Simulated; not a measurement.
Input and output of a self-consistent single point for a (111) slab of TiPbO3 (cut from a parent of space group no. 221; 15 atoms in the cell) (unnamed code)

Level of theory: PBE, PAW files (plane waves; the unnamed code).

This input was run:

Unnamed-code input:
```yaml
# PbTiO3
crystal:
  lattice:
    - [5.50699700, 0.00000000, 0.00000000]
    - [2.75349800, 4.76920000, 0.00000000]
    - [0.00000000, 0.00000000, 19.72890000]
  atoms:
    - { symbol: Ti, position: [0.63859800, 0.30570100, 0.35480900] }
    - { symbol: Ti, position: [0.30526500, 0.97236800, 0.47096400] }
    - { symbol: Ti, position: [0.97193100, 0.63903400, 0.58711300] }
    - { symbol: Pb, position: [0.97193100, 0.63903400, 0.41288700] }
    - { symbol: Pb, position: [0.63859800, 0.30570100, 0.52903600] }
    - { symbol: Pb, position: [0.30526500, 0.97236800, 0.64519100] }
    - { symbol: O, position: [0.97193100, 0.13903400, 0.41288700] }
    - { symbol: O, position: [0.47193100, 0.13903400, 0.41288700] }
    - { symbol: O, position: [0.47193100, 0.63903400, 0.41288700] }
    - { symbol: O, position: [0.63859800, 0.80570100, 0.52903600] }
    - { symbol: O, position: [0.13859800, 0.80570100, 0.52903600] }
    - { symbol: O, position: [0.13859800, 0.30570100, 0.52903600] }
    - { symbol: O, position: [0.30526500, 0.47236800, 0.64519100] }
    - { symbol: O, position: [0.80526500, 0.47236800, 0.64519100] }
    - { symbol: O, position: [0.80526500, 0.97236800, 0.64519100] }
basis:
  ecutwfc: 420.0
kpoints:
  mp_grid: { grid: [4, 4, 1] }
hamiltonian:
  xc: pbe
  pseudopotentials: { paw: { folder: ./paw }, kind: paw }
scf:
  occupations: { method: methfessel_paxton, width: 0.136 }
output:
  forces: true
  eigenvalues: true
  stress: true
```

Output, abridged:

```
WARN the atoms were moved onto the symmetric positions of the space group found under crystal.symmetry.tolerance 1.0e-5 (fractional …
WARN dft: RAYON_NUM_THREADS=1 ignored (pool sized by the plan → 1); use --threads N
Pseudopotentials: kind: paw
Pseudopotential: Ti, paw, valence charge 12
Pseudopotential: Pb, paw, valence charge 14
Pseudopotential: O, paw, valence charge 6
Crystal: 15 atoms, lattice volume = 518.159 Å³
Basis set: ecut = 420 eV, 10079 PW (Γ), exchange–correlation on 80×80×270 points (8 copies of the dense FFT grid, shifted against one another)
Bands: 81, of which v1, the nominal top of the filled ones, is band 66 counted from 1 (65 counted from 0)
Symmetry: 6 space group operations
Space group: P3m1 (ITA 156), of the structure as read, at distance tolerance 8.0e-5 Å
k-points: 4 of 16 (time reversal used)
Initial density: superposition of atomic densities (neutral atoms: chi_scale 0, normalization atom)
Initial wavefunctions: pseudopotential atomic-orbital guess
Eigensolver: davidson
Functional: x = pbe(κ = 0.804, μ = 0.2195149727645171), c = pbe(β = 0.06672455060314922)
SCF iter   1: F=—  HF=-48362.763007 eV  |F-HF|=—  |Δ(HF+E_count)|=         —  Δρ=1.28e-1  dr2=1.47e2  ethr=3.10e-3  ⟨swp⟩=5.8  Hψ=1287  notcnv=0
all-band conjugate gradients solve this SCF's bands
preconditioner: auto → Resta (q_TF=auto, 2.172 Å⁻¹)
SCF iter   2: F=—  HF=-48451.935478 eV  |F-HF|=—  |Δ(HF+E_count)|=    8.92e1  S|Δr|=    0.00e0  Δρ=3.53e-1  dr2=3.46e3  ethr=3.10e-3  ⟨swp⟩=9.8  Hψ=1029  notcnv=0  defer=33  recentre
preconditioner: auto → LDOS
SCF iter   3: F=—  HF=-48351.113714 eV  |F-HF|=—  |Δ(HF+E_count)|=    1.01e2  S|Δr|=    0.00e0  Δρ=9.22e-2  dr2=1.01e2  ethr=3.10e-3  ⟨swp⟩=5.0  Hψ=993  notcnv=0  defer=30
   [... lines left out ...]
SCF iter  18: F=—  HF=-48334.139247 eV  |F-HF|=—  |Δ(HF+E_count)|=   5.94e-5  S|Δr|=    0.00e0  Δρ=3.19e-4  dr2=1.78e-3  ethr=6.75e-7  ⟨swp⟩=2.0  Hψ=414  notcnv=0  defer=24
SCF iter  19: F=—  HF=-48334.139238 eV  |F-HF|=—  |Δ(HF+E_count)|=   9.01e-6  S|Δr|=    0.00e0  Δρ=1.15e-4  dr2=1.95e-4  ethr=6.75e-7  ⟨swp⟩=1.8  Hψ=303  notcnv=0  defer=24
SCF iter  20: F=—  HF=-48334.139245 eV  |F-HF|=—  |Δ(HF+E_count)|=   7.90e-6  S|Δr|=    0.00e0  Δρ=6.00e-5  dr2=3.95e-5  ethr=1.47e-7  ⟨swp⟩=1.8  Hψ=335  notcnv=0  defer=24
SCF iter  21: F=—  HF=-48334.139526 eV  |F-HF|=—  |Δ(HF+E_count)|=   2.80e-4  S|Δr|=    0.00e0  Δρ=1.63e-5  dr2=3.23e-6  ethr=3.00e-8  ⟨swp⟩=2.0  Hψ=419  notcnv=0  defer=24
SCF iter  22: F=—  HF=-48334.139526 eV  |F-HF|=—  |Δ(HF+E_count)|=   3.65e-8  S|Δr|=    0.00e0  Δρ=5.54e-6  dr2=5.45e-7  ethr=2.44e-9  ⟨swp⟩=2.0  Hψ=405  notcnv=0  defer=24
SCF iter  23: F=-48334.139526 eV  HF=-48334.139526 eV  |F-HF|=9.14e-9  |Δ(HF+E_count)|=   7.63e-8  S|Δr|=    0.00e0  Δρ=1.07e-6  dr2=1.59e-8  ethr=7.58e-11  ⟨swp⟩=16.5  Hψ=1925  notcnv=0
SCF 1 converged in 23 iterations: F = -48334.139526 eV  dr2 = 1.59e-8
SCF converged after 23 iterations
Stability not checked (fill_not_monotonic)
Free energy (F): -48334.139526 eV
Harris-Foulkes:  -48334.139526 eV  (|F-HF|=9.14e-9)
Internal energy: -48334.141430 eV  (E = F + TS)
E sigma→0 (E₀):  -48334.140002 eV
Entropy (-TS):   0.001904 eV (0.127 meV/atom)
Fermi energy:    1.223715 eV
Step filling:    the computed levels leave a gap of 0.0000 eV = 0.0 smearing widths
--- Per-component energies (eV) ---
  E_band       = -1826.935117
  E_kinetic    = 3211.270445
  E_local      = -92420.053592  (includes V_loc(G=0)·N_el)
  E_nonlocal   = 1561.321188
  E_hartree    = 44588.447485
  E_xc         = -1610.132044
  E_vxc        = -1670.853175  (∫ρ·V_xc dr)
  E_paw        = -35748.312060  (= ΣΔE_a)
  E_vpaw       = -1685.501881  (= ΣTr[D̂ρ^β])
  E_aug_tail   = 0.006518  (compensation charges beyond the density's cutoff)
  E_ewald      = 32083.310630
  E_smearing   = 0.001904  (= −TS)
  E_closure    = 0.000000  (closes the sum)
  Σ components = -48334.139526   (vs F -48334.139526, Δ=0.00e0)
--- Forces (eV/Å), atoms counted from 1 ---
  atom   1  Ti    -0.00000000    -0.00000000     6.07510318
  atom   2  Ti    -0.00000000    -0.00000000     2.95544855
  atom   3  Ti    -0.00000000    -0.00000000     4.88363125
  atom   4  Pb     0.00000000     0.00000000     1.36394257
  atom   5  Pb     0.00000000     0.00000000     2.56057185
  atom   6  Pb     0.00000000     0.00000000     0.95559031
  atom   7  O     -1.74538183     1.00769655    -2.97510783
  atom   8  O      1.74538173     1.00769673    -2.97510783
  atom   9  O      0.00000011    -2.01539328    -2.97510783
  atom  10  O     -0.96936698     0.55966422    -2.07191966
   [... lines left out ...]
  max |Σ_I F_I| component: 9.94e-5 eV/Å
--- Stress (GPa, compression-positive) ---
        0.313196      -0.000000       0.000000
       -0.000000       0.313196       0.000000
       -0.000000       0.000000      -2.357210
  P = ⅓ Tr σ = -0.5769 GPa (-5.769 kbar)
  The stress holds the Pulay correction. Without it, at fixed plane waves, as pw.x and ABINIT print it: P = -0.7074 GPa
--- Band table (eV) ---
  k-point 0: bands = ["-57.5734", "-56.7696", "-55.1033", "-33.9282", "-33.9282", "-33.7147", "-33.0785", "-33.0785", "-33.0694", "-31.4298", "-31.4298", "-31.4277", "-18.1661", "-17.5396", "-17.5396", "-17.1188", "-16.7315", "-16.7315", "-16.3864", [...]
  k-point 1: bands = ["-57.5734", "-56.7696", "-55.1033", "-33.9284", "-33.9283", "-33.7147", "-33.0787", "-33.0785", "-33.0694", "-31.4301", "-31.4299", "-31.4275", "-18.0428", "-17.6058", "-17.4571", "-17.0181", "-16.7435", "-16.7158", "-16.4648", [...]
  k-point 2: bands = ["-57.5734", "-56.7696", "-55.1033", "-33.9286", "-33.9283", "-33.7147", "-33.0789", "-33.0786", "-33.0694", "-31.4304", "-31.4299", "-31.4274", "-17.8336", "-17.7419", "-17.3521", "-16.8879", "-16.7797", "-16.7053", "-16.5857", [...]
  k-point 3: bands = ["-57.5734", "-56.7696", "-55.1033", "-33.9286", "-33.9284", "-33.7147", "-33.0788", "-33.0786", "-33.0694", "-31.4303", "-31.4300", "-31.4274", "-17.8645", "-17.6790", "-17.4069", "-16.8870", "-16.7566", "-16.7093", "-16.5652", [...]
```

The run converged in 23 iterations.

The starting cell comes from a database of computed structures (which also holds hypothetical and non-ambient phases and stackings), without a prior relaxation at this level. The slab is cut from that crystal, and its faces are unrelaxed. Its lattice was rescaled in the plane by a random factor within 2.5 % of one. Spin-orbit coupling is off. Spin polarisation is off, so a magnetic state, if there is one, cannot be reached. The two faces of this cut differ, and no dipole correction was used. Forces in this geometry exceed 1 eV/Å.
